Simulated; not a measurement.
Start of a relaxation of tetragonal WSi2 (0 0 1) on rutile TiO2 (0 0 1) (film strained to the substrate, started from cuts of the bulks and a machine-learned relaxation; slabs Ti10O20 and W8Si12, which can lie off the formulas), prepared with a machine-learned potential:

```xyz
50
Lattice="4.6435 0.0000 -0.0134 0.0000 4.6435 0.0305 1.0756 -0.9614 31.5535" Properties=species:S:1:pos:R:3 pbc="T T T"
Ti     4.5625     0.0725     2.7719
Ti     2.2377     2.3970     1.9587
O      1.2904     3.3504     3.1597
O      3.5524     3.7348     1.6281
O      0.9024     1.0857     1.6146
O      3.1972     1.4423     3.1459
Ti     4.5855     0.0583     5.8982
Ti     2.2571     2.3866     4.8577
O      1.3339     3.3101     6.1620
O      3.6435     3.7774     4.6092
O      0.8678     1.0025     4.5985
O      3.1930     1.4505     6.1435
Ti     4.6008     0.0388     8.9198
Ti     2.2748     2.3689     7.8209
O      1.3516     3.2839     9.1532
O      3.6679     3.7663     7.6219
O      0.8741     0.9734     7.6104
O      3.2012     1.4333     9.1358
Ti     4.6087     0.0141    11.8876
Ti     2.2847     2.3454    10.8406
O      1.3513     3.2678    12.1641
O      3.6738     3.7392    10.6166
O      0.8871     0.9535    10.6060
O      3.2182     1.3994    12.1474
Ti     4.6172    -0.0124    14.7983
Ti     2.2932     2.3155    13.9678
O      1.2940     3.3000    15.1528
O      3.6614     3.6892    13.6214
O      0.9175     0.9488    13.6097
O      3.2885     1.3045    15.1328
W      1.1200     3.2900    22.0829
W      3.4342     0.9757    22.0628
W      1.0499     0.9630    18.2915
W      3.4876     3.3897    18.3024
Si     1.1654     3.2797    19.3801
Si     3.3776     1.0562    19.3578
Si     1.1031     0.9729    20.8166
Si     3.4432     3.3115    20.8273
W      1.1887     3.1970    29.7388
W      3.5130     0.9024    29.7341
Si     1.1153     0.9632    23.3340
Si     3.4388     3.2862    23.3427
Si     1.1531     3.2435    24.7059
Si     3.4753     0.9216    24.6910
W      1.1563     0.9163    25.9601
W      3.4780     3.2409    25.9691
Si     1.1573     3.2289    27.2193
Si     3.4809     0.9118    27.2098
Si     1.1865     0.8829    28.6567
Si     3.5052     3.2302    28.6655
```

The numbers are results of PBE (plane waves to 420 eV, PAW), not measurements. Spin–orbit coupling is left out; the runs are not spin-polarised. Its k-point mesh 6×6×1, Fermi–Dirac width 0.05 eV.

Held fixed: cell quantities a, b, gamma; free forces relaxed under 0.04 eV/Å.

### Question
What does it relax into, and how much energy is released?

### Answer
The energy falls by 6.946 eV, and the end has space group P1.

```xyz
50
Lattice="4.6362 -0.0035 0.2599 -0.0015 4.6428 0.0868 2.9259 -0.5660 29.5762" Properties=species:S:1:pos:R:3 pbc="T T T"
Ti     5.1860     0.3390     2.6820
Ti     2.9268     2.6808     1.5123
O      1.9136     3.6033     2.7051
O      4.2961     4.0618     1.1856
O      1.6014     1.3109     0.9852
O      3.7891     1.7039     2.7765
Ti     5.0033     0.2728     5.6613
Ti     2.7545     2.6204     4.4049
O      1.7674     3.5145     5.6833
O      4.1760     4.0280     4.2743
O      1.3638     1.2241     4.0664
O      3.5938     1.6799     5.7527
Ti     4.8405     0.2202     8.6250
Ti     2.5850     2.5658     7.3464
O      1.5980     3.4540     8.6739
O      4.0039     3.9772     7.2809
O      1.1897     1.1618     7.0715
O      3.4193     1.6272     8.7438
Ti     4.6690     0.1659    11.5672
Ti     2.4230     2.5069    10.3106
O      1.4243     3.4027    11.6791
O      3.8297     3.9157    10.2718
O      1.0200     1.1087    10.0615
O      3.2478     1.5642    11.7487
Ti     4.4982     0.1150    14.4604
Ti     2.2358     2.4619    13.2907
O      1.1837     3.3675    14.7604
O      3.6340     3.8267    13.2482
O      0.8737     1.0834    13.0390
O      3.1249     1.4772    14.8378
W      2.9707     3.4457    20.7305
W      5.2754     1.1674    20.8175
W      3.1038     1.0104    16.7920
W      5.5858     3.7492    16.9824
Si     3.1724     3.4075    18.0373
Si     5.3835     1.3069    18.1233
Si     3.0207     1.1347    19.3908
Si     5.3735     3.5278    19.5670
W      2.5987     3.1097    28.5306
W      4.7567     1.2072    28.6166
Si     2.8871     1.1162    21.9814
Si     5.2115     3.4484    22.1552
Si     2.8173     3.4124    23.3492
Si     5.1294     1.1017    23.4360
W      2.7340     1.0504    24.5995
W      5.0655     3.4147    24.7743
Si     2.6839     3.3329    25.9386
Si     4.9677     1.0835    26.0252
Si     2.5332     0.9093    27.2893
Si     4.9566     3.4527    27.4717
```
